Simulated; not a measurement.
Ru interstitial in silicon (the name describes the start): one set of geometries, relaxed with PBE, evaluated (PAW, plane waves to 420 eV, 500 eV under r2SCAN) with PBE, r2SCAN.

Details: 64-site cell; 2×2×2 shifted k-points; start: void with 4Si nearest; finite-size errors of tenths of an eV; relaxed from one start, so a lower configuration may exist.

```
quantity                                       PBE  r2SCAN
--------------------------------------------  ----  ------
host gap (eV)                                 0.61       ?
neutral formation energy against hcp Ru (eV)  1.57       ?
largest moment on one atom at charge 0 (μB)   0.77       ?
```

Q: Given the lower rungs, what does r2SCAN give?

A: 
- host gap (eV), r2SCAN: 0.79
- neutral formation energy against hcp Ru (eV), r2SCAN: 1.54
- largest moment on one atom at charge 0 (μB), r2SCAN: 0.94

The program is an electronic-structure code.
